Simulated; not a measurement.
# CsSnBr3 with two functionals, x(Au) = 0.5, 10 atoms, Fmmm

Start from CsSnBr3 in the cubic perovskite structure (space group Pm-3m, No. 221; a = 5.896 Å).

(Cell as relaxed with PBE.)

Levels (PAW): PBE (420 eV, no spin-orbit coupling); PBEsol (420 eV, scalar-relativistic without spin-orbit coupling).

Each level relaxes its own structure.

```json
[
 {"base": "volume per atom", "PBE": "41.00 Å³", "PBEsol": "38.31 Å³"},
 {"base": "lattice parameter a", "PBE": "5.896 Å", "PBEsol": "5.764 Å"},
 {"base": "band gap", "PBE": "0.65 eV", "PBEsol": "0.22 eV"}
]
```

Modification: a fraction x = 0.5 of the Br sites is given to Au, ordered in a cell of 10 atoms (starting symmetry Fmmm) and fully relaxed. This is a hypothetical compound. The linear interpolation of the volume runs between CsSnBr3 and an equally hypothetical CsSnAu3, both cubic perovskites relaxed at the same level.

| quantity | PBE | PBEsol |
|---|---|---|
| deviation of the volume from the linear (Vegard-type) interpolation | +0.4 % | -0.2 % |
| shortest interatomic distance | 2.650 Å | 2.601 Å |

PBE's deviation of the volume from the linear lies 0.67 % above PBEsol's; PBE's shortest interatomic distance lies 0.049 Å above PBEsol's (1.9 %). Neither level is exact; PBEsol is the comparison here, not a measurement.

These are small ordered cells, not random alloys; other orderings at the same x differ. With Au present, leaving out spin-orbit coupling can change the band edges. No phonon test of stability was made. The final runs are not spin-polarised. Many cubic perovskites are stable only at high temperature; tilts and polar distortions were not tested. The zero or small gap of Cs2Sn2Au3Br3 and CsSnBr3 can change with the level of theory.
